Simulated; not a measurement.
H on the 1x1 (111) surface of fcc Pd, one in a 3x3 cell, energies for each (60.6 Å²). Energies are against ½ H2(g), without zero-point or thermal terms; each row is named by its start.

Computed with PBE (plane waves to 420 eV, PAW).

Problem. Which site binds most strongly?
A. hollow Pd-Pd-Pd over Pd at depth 4.5 Å
B. hollow Pd-Pd-Pd over Pd at depth 2.3 Å
C. top Pd

Solution. A, hollow Pd-Pd-Pd over Pd at depth 4.5 Å. Adsorption energies: hollow Pd-Pd-Pd over Pd at depth 4.5 Å -0.64 eV; hollow Pd-Pd-Pd over Pd at depth 2.3 Å -0.59 eV; top Pd -0.08 eV.
